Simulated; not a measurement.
**Carrier doping in SnS2**

The parent structure is SnS$_{2}$ in the CdI2 type structure (space group P-3m1, No. 164; layered, stacked along the Cartesian z axis).

```
CELL_PARAMETERS angstrom
      3.66087     0.00000     0.00000
     -1.83044     3.17041     0.00000
      0.00000     0.00000     5.96417
ATOMIC_POSITIONS crystal
  Sn 0.00000 0.00000 0.00000
  S  0.33333 0.66667 0.24555
  S  0.66667 0.33333 0.75445
```

Carriers are added at fixed cell with a uniform background; the Fermi–Dirac width is that of 300 K.

Computed with DFT with r2SCAN+rVV10, PAW potentials and a 500 eV plane-wave cutoff, spin-orbit coupling left out.

Notes on the quantities. Fermi level from band edge: Fermi level relative to the doped band's edge (positive inside the band; to 0.05 eV).

```json
[
 {"case": "undoped", "Fermi level from band edge": "–", "gap between the host's bands": "1.73 eV"},
 {"case": "electrons 1.5×10^21 cm⁻³", "Fermi level from band edge": "+0.25 eV", "gap between the host's bands": "1.71 eV"},
 {"case": "electrons 2.0×10^21 cm⁻³", "Fermi level from band edge": "+0.30 eV", "gap between the host's bands": "1.70 eV"},
 {"case": "electrons 3.0×10^21 cm⁻³", "Fermi level from band edge": "+0.40 eV", "gap between the host's bands": "1.68 eV"},
 {"case": "holes 1.5×10^21 cm⁻³", "Fermi level from band edge": "+0.10 eV", "gap between the host's bands": "1.77 eV"},
 {"case": "holes 2.0×10^21 cm⁻³", "Fermi level from band edge": "+0.10 eV", "gap between the host's bands": "1.78 eV"},
 {"case": "holes 3.0×10^21 cm⁻³", "Fermi level from band edge": "+0.15 eV", "gap between the host's bands": "1.79 eV"}
]
```

Carriers are added with a uniform compensating background; total energy and stress of such cells depend on the potential's zero and are not compared; many-body gap narrowing is missing at this level. Stability against distortions was not tested.
